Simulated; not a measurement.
# How the equilibrium volume per atom of CaV₂O₆ (C2/m, No. 12) moves with the method

No measured value is used here.

| level (code) | value (Å³/atom) |
|---|---|
| LDA | 13.12 |
| PBEsol | 14.72 |
| r²SCAN | 14.19 |
| r²SCAN-D4 | 13.73 |
| r²SCAN+rVV10 | 13.42 |

The crystal itself was run without spin with LDA, PBEsol, r²SCAN, r²SCAN-D4, r²SCAN+rVV10. LDA, PBEsol, r²SCAN, r²SCAN-D4, r²SCAN+rVV10: the relaxation could not lower the start's symmetry, so the cell can be a saddle point above a distorted one. With r²SCAN-D4, a distance in the relaxed structure lies near a switch of the dispersion term, which can move the cell and so its volume. The program's density-functional and Hartree–Fock values are scalar-relativistic unless marked +SOC, with PAW data made under PBE.

The program is an electronic-structure code.
